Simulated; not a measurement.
A periodic cell of AlSb (zinc blende) whose third vector is tilted, so that it holds one planar fault; atoms relaxed along the normal.

```xyz
12
Lattice="4.4018 0.0000 0.0000 0.0000 4.4018 0.0000 1.4673 0.0000 18.6752" Properties=species:S:1:pos:R:3 pbc="T T T"
Al     0.0000     0.0000    18.0942
Sb     0.0000     2.2009     0.6230
Al     2.2009     2.2009     2.2989
Sb     2.2009     0.0000     3.8699
Al     0.0000     0.0000     5.4327
Sb     0.0000     2.2009     6.9928
Al     2.2009     2.2009     8.5538
Sb     2.2009     0.0000    10.1124
Al     0.0000     0.0000    11.6735
Sb     0.0000     2.2009    13.2326
Al     2.2009     2.2009    14.7955
Sb     2.2009     0.0000    16.3717
```

k-points: Γ-centred 6×6×2 mesh; occupations: Fermi-Dirac, 0.050 eV; spin polarisation not allowed. Spin-orbit coupling is left out.

Task: By how much is the crystal slipped, and what fault energy does PBE give against the unslipped cell?

Result: On the {100} plane the upper crystal moved by 4/12 of 1/2<110>, a shift of (1.47, 0.00) Å; the fault energy is 949 mJ/m² at the held height of the stack.
